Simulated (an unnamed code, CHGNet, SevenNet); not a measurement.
How the lattice constant a of WN (P-6m2, No. 187; start COD 1539264) moves with the method

No measured value is used here.

```csv
level (code),value (Å)
CHGNet 0.3.0 (CHGNet),2.863
SevenNet-0 (SevenNet),2.872
SevenNet-l3i5 (SevenNet),2.872
LDA (unnamed code),2.828
PBEsol (unnamed code),2.842
```

Density-functional levels without +SOC have no spin–orbit coupling. CHGNet 0.3.0, SevenNet-0, SevenNet-l3i5, LDA, PBEsol: the relaxation could not lower the start's symmetry, so the cell can be a saddle point above a distorted one. LDA, PBEsol: the run has no spin polarisation, so it can have missed a magnetic state. The unnamed code's density-functional and Hartree–Fock values are scalar-relativistic unless marked +SOC, with PAW data made under PBE.

Machine-learned potentials (CHGNet 0.3.0, SevenNet-0, SevenNet-l3i5) are trained on DFT data, which may include these solids.

The unnamed code is a first-principles code.
